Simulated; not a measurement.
Consider CaS in the rock salt structure (space group Fm-3m, No. 225; a = 5.6332 Å). Axes: x, y, z lie along the cube axes.

The values are results of PBEsol/PAW, no spin-orbit coupling, not measurements.

Base values:

The shortest interatomic distance comes out as 2.817 Å.

One thing is altered: compressive biaxial strain of 0.42 % in the plane normal to [111], as in epitaxy on a mismatched substrate; the out-of-plane cell vector and the atoms relax.

### Question
What does the calculation give for the shortest interatomic distance, out-of-plane strain and in-plane stress after the change?

### Answer
The shortest interatomic distance decreases by 0.005 Å, from 2.817 Å to 2.812 Å; the out-of-plane strain is +0.30 %; the mean in-plane stress (compression positive) is +0.5 GPa.

No phonon test of stability was made.
